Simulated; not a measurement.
Consider Ta in the bcc (W type) structure (space group Im-3m, No. 229; a = 3.320 Å).

The other end (x = 1) is V in the bcc (W type) structure (space group Im-3m, No. 229): 13.46 Å³/atom, gap zero.

Method: plane-wave PAW DFT at the PBE level (unnamed code 420 eV), no SOC.

Base values:

| Quantity | Value |
|---|---|
| Volume per atom | 18.29 Å³ |

The change: a fraction x = 0.5 of the Ta sites is given to V, ordered in a cell of 4 atoms (starting symmetry P2_1/m) and fully relaxed.

Starting cell:

```xyz
4
Lattice="-1.5833 1.5833 1.5833 3.1666 3.1666 0.0000 -1.5833 1.5833 -4.7499" Properties=species:S:1:pos:R:3 pbc="T T T"
Ta     0.0000     0.0000     0.0000
V     -1.5833     1.5833    -1.5833
V      0.0000     3.1666    -3.1666
Ta     0.0000     3.1666     0.0000
```

Q: Estimate the effect on the mixing energy.

A: The mixing energy is +0.07 eV/atom (to 0.01 eV only: unlike meshes or grids).

Q: Estimate the effect on the volume per atom.

A: The volume per atom decreases by 2.27 Å³ to 16.02 Å³.

Each cell is one ordered arrangement of few atoms, which overstates ordering effects compared with a random alloy. No phonon test of stability was made. Seeded moments were not kept for x(V) = 0.5, 4 atoms, P2_1/m and Ta → V. The final runs are not spin-polarised.
